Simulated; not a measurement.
A junction of AgCl and AgBr (rock salt type) with the (110) plane, the lattice of AgBr, plain interfaces has a valence offset of +0.08 eV and a conduction offset of -0.07 eV (AgBr less AgCl; cell of 7/7 layers).

Plane-wave PAW runs of the program at 420 eV without spin–orbit coupling: superlattices relaxed at PBE give the line-up of the potential, and HSE06 the edges of the strained bulks, on coarser meshes and at the points of PBE's edges. Conduction edges are the lowest valleys, and lattices are PBE's, which mostly lie over measured ones. Materials are held in the type named, stable or not, and perovskites are cubic and untilted by symmetry.

The pair is picked from cases where an offset moves by 0.05 eV or more; larger jumps than 0.2 eV per 1 % of strain, or 0.6 eV, are left out as doubtful line-ups.

Q: How do they change on going to the lattice of AgCl, all else kept?

A: The valence offset moves by +0.36 eV to +0.44 eV, and the conduction offset moves by -0.09 eV to -0.16 eV.
